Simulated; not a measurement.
zinc-blende ZnSe (1 1 1) on zinc-blende InP (1 1 1) (film strained to the substrate, faces as cut)

A periodic stack without vacuum, zinc-blende ZnSe (1 1 1) on zinc-blende InP (1 1 1) (film strained to the substrate, faces as cut): substrate slab In4P4, film Se4Zn4, surface cells [[0, 1], [-1, 0]] and [[1, 0], [-1, 1]], film strained by +3.9 and +3.9 %, faces P/In and Zn/Se as cut (like faces can put a slab off its formula).

The start was prepared with a machine-learned potential, and the result is one local minimum, with the in-plane cell held and forces under 0.04 eV/Å; the film can end far from its bulk form.

Method: PBE (plane waves to 420 eV, PAW). No spin–orbit coupling; the runs are not spin-polarised; PBE gaps are too small against experiment. Its k-point mesh 6×6×1, Fermi–Dirac width 0.05 eV.

- interface area = 15.4 Å²
- period = 27.32 Å
- gaps between the outermost planes at the two interfaces = 2.05 and 2.17 Å
- In–Zn contacts across the interfaces within 1.22 times the sum of covalent radii = 2, mean 3.03 Å
- P–Se contacts across the interfaces within 1.22 times the sum of covalent radii = 1, mean 2.35 Å
- two interfaces = unlike: one joins cations (In to Zn), the other anions (P to Se). A regular ZnSe/InP junction has cation–anion bonds instead, so this stack is hypothetical

```
InZnPSe
1.0
    4.20887    -0.00326     0.21906
   -2.10643     3.65019    -0.01009
   -1.21927     2.26841    27.36840
In P Se Zn
4 4 4 4
Cartesian
  4.57997   1.17938   3.52047
  0.00615   3.41151   6.89043
  1.91901   2.10562  10.39965
 -2.48550   4.44894  13.75106
  3.22198   0.42195   1.49372
  0.24521   3.54567   4.33497
  2.06435   2.17005   7.82542
 -2.33527   4.51696  11.11960
 -0.90317   3.43804  16.80229
  1.05381   4.57436  20.17887
  0.87847   2.05349  23.34745
 -1.33569   3.20873  26.52369
  1.21699   2.25274  15.93848
 -1.00797   3.37963  19.26537
  0.91778   4.50914  22.63328
  0.84386   2.03471  25.81835
```
